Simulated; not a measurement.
Variants of one calculation on Bi2Te3 (P1, 5 atoms in the cell)

```yaml
crystal:
  lattice:
    - [2.20906, 1.27540, 10.75243]
    - [-2.20906, 1.27540, 10.75243]
    - [0.00000, -2.55081, 10.75243]
  atoms:
    - { symbol: Bi, position: [0.60597, 0.60129, 0.60110] }
    - { symbol: Bi, position: [0.39906, 0.40013, 0.39041] }
    - { symbol: Te, position: [0.77104, 0.78986, 0.78804] }
    - { symbol: Te, position: [0.21857, 0.21303, 0.22143] }
    - { symbol: Te, position: [0.00535, 0.99569, 0.99902] }
```

Base run A: LDA (PW92), default PAW files made with PBE run with an electronic-structure code, self-consistent single point.

Its settings: kpoints.mp_grid.grid = 4 4 4; hamiltonian.xc = lda; hamiltonian.pseudopotentials = {kind: paw} (the program's default PAW files); scf.occupations.method = gaussian; scf.occupations.width = 0.01 eV.

The starting cell comes from a database of computed structures (which also holds hypothetical and non-ambient phases and stackings), without a prior relaxation at this level. Its atoms were displaced at random from the sites of space group no. 166. Spin-orbit coupling is off except in run B. The program's pressure includes its estimate of the finite-basis (Pulay) stress.

A dash stands where there is no value to compare (another energy zero or no entropy term, no result, no spin, no clean gap, or a mesh too coarse for one). Total energies depend on the potentials, the functional and any Hubbard or dispersion term, so they are compared only between runs that share all of them.

| run | change | pressure (GPa) | largest force (eV/Å) | gap on the mesh (eV) |
|---|---|---|---|---|
| A | base | -2.46 | 0.232 | 0.518 |
| B | magnetization.noncollinear: default → true; magnetization.spin_orbit: default → true [LDA (PW92) with spin-orbit coupling] | -2.01 | 0.250 | – |
| C | hamiltonian.pseudopotentials: {kind: paw} (the program's default PAW files) → {kind: paw_fr}; magnetization.noncollinear: default → true; magnetization.spin_orbit: default → false | -2.46 | 0.232 | 0.518 |

Run B against A: The pressure goes from -2.46 to -2.01 GPa and the largest force goes from 0.232 to 0.250 eV/Å.

Run C against A: The pressure stays at -2.46 GPa, the largest force stays at 0.232 eV/Å and the gap on the mesh stays at 0.518 eV.

Left out of this page: 1 run of the series held back from this collection.

Keys are those of the program.
